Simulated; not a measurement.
This concerns the formation energy of Al3SiCN3 (P3m1) from the elements. Reaction: C (graphite) + Si (diamond) + 3 Al (fcc) + 3/2 N2 (gas) → Al3SiCN3 (P3m1). Negative: the products are lower in energy. The value is per atom of the solid.

Al3SiCN3 (P3m1), 8 atoms in the cell; this is a structure built by hand that this text hasn't matched to a measured one, k-point mesh 12×12×4 on the run's own vectors.
```yaml
crystal:
  lattice:
    - [3.12194, 0.00000, 0.00000]
    - [-1.56097, 2.70368, 0.00000]
    - [0.00000, 0.00000, 9.97571]
  atoms:
    - { symbol: Al, position: [0.66667, 0.33333, 0.99937] }
    - { symbol: N, position: [0.66667, 0.33333, 0.19491] }
    - { symbol: Al, position: [0.00000, 0.00000, 0.24526] }
    - { symbol: N, position: [0.00000, 0.00000, 0.44047] }
    - { symbol: Al, position: [0.66667, 0.33333, 0.49050] }
    - { symbol: N, position: [0.66667, 0.33333, 0.68745] }
    - { symbol: Si, position: [0.00000, 0.00000, 0.76177] }
    - { symbol: C, position: [0.00000, 0.00000, 0.93478] }
```

C (graphite, P6₃/mmc), 4 atoms in the cell, k-point mesh 18×18×6 on the run's own vectors. Conventional cell: a = 2.465 Å, b = 2.465 Å, c = 6.742 Å, α = 90.00°, β = 90.00°, γ = 120.00°.

Si (diamond, Fd-3m), 2 atoms in the cell, k-point mesh 10×10×10 on the run's own vectors. Conventional cell: a = b = c = 5.421 Å, α = β = γ = 90.00°.

Al (fcc, Fm-3m), 1 atom in the cell, k-point mesh 26×26×26 on the run's own vectors. Conventional cell: a = 3.9834 Å, b = 3.9834 Å, c = 3.9834 Å, α = 90.00°, β = 90.00°, γ = 90.00°.

An isolated N2 molecule (singlet) in a box of 11 × 11 × 13 Å.

Computed with an electronic-structure code (plane waves, PAW), the program's default PAW set, cutoff 420 eV, 500 eV for r2SCAN. The structures are at rest with PBE+D3(BJ); other levels are single points on them. HSE06 runs on coarser k-point meshes, mended by the PBE difference between the two meshes. Some cells are metallic or hold partly filled levels, where a hybrid on a coarse mesh is less sure. Neutral cells; Fermi-Dirac smearing of at most 0.10 eV in the solids, energies taken to zero width. The lattices are those relaxed with PBE+D3(BJ), so at other levels the solids can be strained, which adds to the spread. A dispersion term (D3(BJ), or D4 for r2SCAN) was computed beside these levels and is taken off wherever the name lacks it. Static lattices, no vibrational contributions. No structure search was made; lower ones may exist.

**Question.** Give the value at the level PBE+D3(BJ).

**Answer.** -0.91 eV/atom, for C (graphite) + Si (diamond) + 3 Al (fcc) + 3/2 N2 (gas) → Al3SiCN3 (P3m1).

**Question.** What do the other levels give, and how wide is the spread?

**Answer.** 
| Functional | value (eV/atom) | less PBE+D3(BJ) |
|---|---|---|
| PBE | -0.83 | 0.08 |
| r2SCAN+D4 | -1.08 | -0.17 |
| HSE06 | -0.94 | -0.03 |

The levels shown span 0.25 eV/atom, from r2SCAN+D4 (-1.08) to PBE (-0.83).

The program is a quantum-chemistry and plane-wave code.
